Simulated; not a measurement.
Consider a 32-atom cell of (Al,Ge)(As,Ge) started in the zinc blende structure, site fractions Al 0.750, Ge 0.250, As 0.750, Ge 0.250, short-range order -0.06 among the nearest mixed sites of the first mixed sublattice (0 is random, a negative value favours unlike neighbours), space group P1 at the end. Its start:

```yaml
crystal:
  lattice:
    - [-5.74844, 5.74722, 5.74667]
    - [5.74880, -5.74923, 5.74903]
    - [5.74821, 5.74900, -5.74868]
  atoms:
    - { symbol: Ge, position: [0.99951, 0.24536, 0.75045] }
    - { symbol: Al, position: [0.99991, 0.50156, 0.50593] }
    - { symbol: Ge, position: [0.99949, 0.74959, 0.24899] }
    - { symbol: Al, position: [0.24998, 0.99939, 0.75073] }
    - { symbol: Al, position: [0.99987, 0.00230, 0.00101] }
    - { symbol: Al, position: [0.25122, 0.25240, 0.50179] }
    - { symbol: Ge, position: [0.25516, 0.50362, 0.25439] }
    - { symbol: Al, position: [0.49843, 0.74829, 0.74941] }
    - { symbol: Al, position: [0.25078, 0.75251, 0.00062] }
    - { symbol: Al, position: [0.49757, 0.99684, 0.49498] }
    - { symbol: Al, position: [0.50255, 0.25058, 0.25108] }
    - { symbol: Al, position: [0.74913, 0.50102, 0.74928] }
    - { symbol: Al, position: [0.50191, 0.49811, 0.99735] }
    - { symbol: Al, position: [0.75007, 0.74820, 0.50012] }
    - { symbol: Al, position: [0.74925, 0.00156, 0.25006] }
    - { symbol: Ge, position: [0.74478, 0.24429, 0.99829] }
    - { symbol: As, position: [0.25265, 0.50191, 0.99960] }
    - { symbol: As, position: [0.25039, 0.75089, 0.75086] }
    - { symbol: As, position: [0.25244, 0.00312, 0.50309] }
    - { symbol: Ge, position: [0.50119, 0.24915, 0.99981] }
    - { symbol: As, position: [0.25155, 0.24784, 0.25033] }
    - { symbol: As, position: [0.50028, 0.50087, 0.74967] }
    - { symbol: Ge, position: [0.50021, 0.74948, 0.50017] }
    - { symbol: Ge, position: [0.74912, 0.00028, 0.99857] }
    - { symbol: As, position: [0.50034, 0.00061, 0.24947] }
    - { symbol: As, position: [0.74704, 0.24886, 0.74660] }
    - { symbol: As, position: [0.74937, 0.49998, 0.50010] }
    - { symbol: As, position: [0.99957, 0.75151, 0.99648] }
    - { symbol: As, position: [0.74739, 0.75033, 0.24987] }
    - { symbol: Ge, position: [0.99958, 0.99981, 0.74978] }
    - { symbol: As, position: [0.99988, 0.25028, 0.49844] }
    - { symbol: As, position: [0.99939, 0.49946, 0.25270] }
```

The mixing enthalpy is taken against the end members in the zinc blende type, relaxed in the same cell and mesh.

Calculation: PBE (plane waves to 420 eV, PAW). No spin–orbit coupling; PBE gaps are too small against experiment. Its k-point mesh 3×3×3, Fermi–Dirac width 0.01 eV.

```csv
end member,weight,volume per atom (Å³),PBE gap (eV)
AlAs,0.750,23.52,1.51
Ge,0.250,23.89,0.00
```

Problem. Predict the alloy's volume, bond lengths, mixing enthalpy and gap.

Solution. 
- volume per atom: 23.91 Å³
- Al–As bonds (within 1.22 times the sum of covalent radii): 2.499 Å on average, from 2.449 to 2.574 (36)
- As–Ge bonds (within 1.22 times the sum of covalent radii): 2.522 Å on average, from 2.487 to 2.548 (12)
- Al–Ge bonds (within 1.22 times the sum of covalent radii): 2.469 Å on average, from 2.438 to 2.502 (12)
- Ge–Ge bonds (within 1.22 times the sum of covalent radii): 2.463 Å on average, from 2.452 to 2.478 (4)
- mixing enthalpy per site of the first mixed sublattice: 242 meV
- departure of the mean lattice parameter from Vegard's line: +0.4 %
- PBE gap over the mesh and listed points off it: 0.13 eV
